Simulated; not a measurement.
ZnS under load (space group P6_3mc), PBE with spin-orbit coupling, rigid bands. Condition of this run: uniaxial stress along c of -1 GPa (compression positive) (the target of the relaxation). Band gap 2.23 eV, N_c = 2.07e18 cm⁻³ and N_v = 3.34e19 cm⁻³ at 300 K, conductivity masses along z (a = (3.77, 0.00, 0.00) Å; b = (-1.89, 3.27, 0.00) Å; c = (0.00, 0.00, 6.26) Å) of 0.169 mₑ (electrons) and 1.60 mₑ (holes). Take k_BT = 0.02585 eV.

Question: What built-in voltage has an abrupt junction with N_A = 1e17 and N_D = 1e17 cm⁻³, all dopants ionised?

Answer: V_bi = E_g/e − (k_BT/e) ln(N_c N_v/(N_A N_D)) = 2.23 − 0.02585 × 8.84 = 2.00 V, for the computed gap.

Question: A film of it is 8 nm thick, with its normal along the direction named. Estimate the confinement energies in an infinite well.

Answer: ħ²π²/(2m t²) = 0.376 eV·nm²/(m/mₑ × t²) gives 34.8 meV for electrons and 3.67 meV for holes, so the gap would widen to about 2.27 eV. Finite barriers and nonparabolic bands lower this, and with several valleys or bands the heaviest mass along the normal sets the lowest level, not this average.

Question: What thermal injection velocity √(2k_BT/πm) limits a ballistic channel along the direction named?

Answer: 1.31e7 cm/s for electrons and 4.25e6 cm/s for holes, a ratio of √(m_h/m_e) = 3.08, for dilute carriers.

Rigid bands with the computed gap; masses take one relaxation time for all states. Geometry: cell and atoms relaxed with PBEsol.
